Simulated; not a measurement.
OH on the 1x1 (110) surface of bcc Mo, one in a 2x2 cell: adsorption energies (eV for each) against H2O(g) − ½ H2(g) (plane waves, PAW). Structures relaxed with PBE; the other functionals are single points on them, with slab and gas at the same level. No dispersion, zero-point or thermal terms. Rows are starts at which the adsorbate stayed; left out, since it moved away, changed or didn't bind there, or the run didn't converge: bridge Mo-Mo (span 3.2 Å).

Set-up: 18 atoms, 6.5 Å thick at the start under the adsorbate (thin: gaps and levels are the slab's own); mesh 6x6x1; 0.1 eV smearing; dipole correction on; 8 atoms held, the rest relaxed; each run with such symmetry as its start has; no spin, no spin-orbit, no U, no dispersion correction.

```csv
site,PBE,RPBE,r2SCAN
hollow Mo-Mo-Mo,-1.15,-0.90,-1.43
bridge Mo-Mo (span 2.7 Å),-1.01,-0.82,-1.23
```

RPBE moves the energies by 0.22 eV on average against PBE and puts 'hollow Mo-Mo-Mo' lowest, as PBE does. r2SCAN moves the energies by -0.25 eV on average against PBE and puts 'hollow Mo-Mo-Mo' lowest, as PBE does.

The program is an electronic-structure code.
